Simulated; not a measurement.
**FeCo under a change: Fe vacancy, symmetric start**

Base system: an 8-atom supercell of FeCo in the CsCl type structure (space group Pm-3m, No. 221; a = 2.8003 Å; ferromagnetic) at its relaxed geometry.

One thing is altered: one Fe atom is removed, atoms relaxed at fixed cell.

All numbers come from plane-wave PAW DFT at the PBEsol level (unnamed code 420 eV), no spin-orbit coupling. Settings: 9×9×9 k-points, 0.05 eV Fermi–Dirac smearing.

| quantity | base | changed | shift |
|---|---|---|---|
| pressure | -0.3 GPa | -9.6 GPa | -9.3 GPa |
| energy gained by relaxation | – | 0.00 eV | – |
| largest displacement of a host atom from its site in the perfect cell | – | 0.00 Å | – |
| mean distance from the defect site to its nearest host atoms | 2.43 Å | 2.43 Å | 0.00 Å |

Final structure:

```
CELL_PARAMETERS angstrom
      2.80034    -2.80034    -2.80034
     -2.80034     2.80034    -2.80034
      2.80034     2.80034     2.80034
ATOMIC_POSITIONS crystal
  Fe 0.00000 0.00000 0.00000
  Fe 0.00000 0.50000 0.50000
  Fe 0.50000 0.00000 0.50000
  Co 0.50000 0.50000 0.50000
  Co 0.00000 0.00000 0.50000
  Co 0.00000 0.50000 0.00000
  Co 0.50000 0.00000 0.00000
```

Other magnetic orders, which the real material may have, were not ruled out. In so small a cell the defect repeats every few ångströms: this is an ordered compound, not a dilute defect. Symmetry (Im-3m) fixes every atom of this cell in place, since each Co neighbour sits midway between two vacancies. The zero displacement and relaxation energy follow from that and say nothing about relaxation around an isolated vacancy. The symmetric structure may also be a saddle. The defect cell is spin-polarised and ends with 14.8 μB, a fractional moment, as is usual in a ferromagnetic metal.
